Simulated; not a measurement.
What pressure 3 GPa does to Cr3GeN

Consider Cr3GeN (space group P-42_1m, No. 113; a = 5.2356 Å, c = 3.9410 Å; ferrimagnetic).

Modification: a hydrostatic pressure of 3 GPa.

Computed with plane-wave PAW DFT at the PBEsol level (unnamed code 420 eV), no SOC. k-mesh 9×9×12 (Γ-centred); smearing 0.05 eV (Fermi–Dirac).

| quantity | base | changed | shift |
|---|---|---|---|
| volume per atom | 10.80 Å³ | 10.67 Å³ | -0.13 Å³ |
| density | 7.46 g/cm³ | 7.55 g/cm³ | +0.09 g/cm³ |
| enthalpy H = E + PV relative to the base's energy | – | +0.20 eV/atom | – |
| band gap | zero | zero | – |
| magnetic state | ferrimagnetic | still ferrimagnetic, with smaller moments (weak moments like these are sensitive to the mesh) | – |
| largest site moment | 0.36 μB | 0.24 μB | -0.12 μB |

The magnetic state is the one reached from the starting moments; the real material's order can differ, and small cells can't hold many antiferromagnetic ones. Load acts through the strain it causes; cell and atoms are relaxed under it. No phonon test of stability was made. Starting moments died away, wholly or in part, for the base; another magnetic solution may exist.
